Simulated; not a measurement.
# Migration barriers: interstitial Na in silicon, charge state +1

Defect: interstitial Na in silicon, charge state +1. The numbers are results of PBE, PAW (plane waves to 420 eV), not measurements.

Cell of 216 host sites held at the relaxed PBE lattice; one k-point at (0.250, 0.250, 0.250); Fermi-Dirac width 0.01 eV, spin-restricted; finite-size errors left in. No zero-point or tunnelling terms. The charge state is imposed; whether it is stable for some Fermi level was not computed. Sites that were not tried may lie lower.

Barriers: single points on a 2×2×2 k-point mesh shifted by half a step at the bands' geometries.

```tsv
Route	Start site over the lowest site run (eV)	Hop (Å)	Forward barrier (eV)	Backward barrier (eV)	Neighbours at the start	Neighbours at the saddle	Saddle order	Forward, on the band's own sampling (eV)
a direct jump of one Na atom	0.00	2.37	1.09	1.09	4 Si at 2.52, 6 Si at 2.79 Å	6 Si at 2.48 Å	first order	1.08
```

Paths come from CI-NEB runs.  

The whole set of runs took roughly 7 core-hours.
